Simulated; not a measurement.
## Migration barriers: interstitial H in monoclinic ZrO2 with all lengths changed by +1 %, charge state +1

System: interstitial H in monoclinic ZrO2 with all lengths changed by +1 % (charge state +1). Level of theory: PBE, PAW (plane waves to 420 eV).

Cell of 96 host sites held at the strained lattice (strain from the relaxed PBE one, atoms relaxed); the Γ point alone; Fermi-Dirac width 0.01 eV, spin-restricted; finite-size errors left in. No zero-point or tunnelling terms. The charge state is imposed; whether it is stable for some Fermi level was not computed. Sites that were not tried may lie lower.

Barriers: single points on a 2×2×2 k-point mesh shifted by half a step at the bands' geometries.

```tsv
Route	Start site over the lowest site run (eV)	Hop (Å)	Forward barrier (eV)	Backward barrier (eV)	Neighbours at the start	Neighbours at the saddle	Saddle order	Forward, on the band's own sampling (eV)
a direct jump of one H atom	0.00	1.11	0.31	0.30	O at 0.99, O at 1.96 Å	O at 1.23, O at 1.25; Zr at 2.16 Å	not checked	0.32
a direct jump of one H atom	0.00	2.14	0.34	0.33	O at 0.99, O at 1.96 Å	O at 1.20, O at 1.26; Zr at 2.15 Å	not checked	0.35
```

Paths come from CI-NEB runs.
